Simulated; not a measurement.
**WS2 under a change: two layers a cell, second turned by 180° and shifted by a/√3 the other way, start P6_3/mmc**

Base system: WS2 in the 2H-MoS2 type structure (space group P6_3/mmc, No. 194; a = 3.170 Å, c = 12.492 Å; layered, stacked along the Cartesian z axis).

It is then changed as follows: the layers are restacked (two layers a cell, second turned by 180° and shifted by a/√3 the other way, start P6_3/mmc; a/√3 is a third of the long diagonal of a hexagonal layer's cell, and shifts in brackets are in units of the in-plane vectors) and relaxed.

Level of theory: r2SCAN+rVV10, PAW, 500 eV (no SOC). Γ-centred 12×12×3 mesh, Fermi–Dirac width 0.05 eV.

```csv
quantity,base,changed,shift
density,7.58 g/cm³,7.48 g/cm³,-0.093 g/cm³
lattice parameter a,3.170 Å,3.173 Å,+0.003 Å
c/a ratio,3.941,3.979,+0.038
shortest interatomic distance,2.407 Å,2.407 Å,0.000 Å
energy relative to the base (σ→0),0 meV/atom,+6 meV/atom,+6 meV/atom
band gap,1.13 eV,1.22 eV,+0.09 eV
"gap character (in this cell's own zone, which can be folded)","indirect, Γ → K–Γ (47 % along)","indirect, Γ → K–Γ (47 % along)",–
width of the top valence band,1.91 eV,1.84 eV,-0.07 eV
```

Final structure:

```
CELL_PARAMETERS angstrom
      3.17287     0.00000     0.00000
     -1.58644     2.74779     0.00000
      0.00000     0.00000    12.62386
ATOMIC_POSITIONS crystal
  S  0.66667 0.33333 0.12634
  W  0.00000 0.00000 0.25000
  S  0.66667 0.33333 0.37366
  S  0.33333 0.66667 0.62634
  W  0.00000 0.00000 0.75000
  S  0.33333 0.66667 0.87366
```

With W present, leaving out spin-orbit coupling can change the band edges. Whether these cells are dynamically stable was not tested.
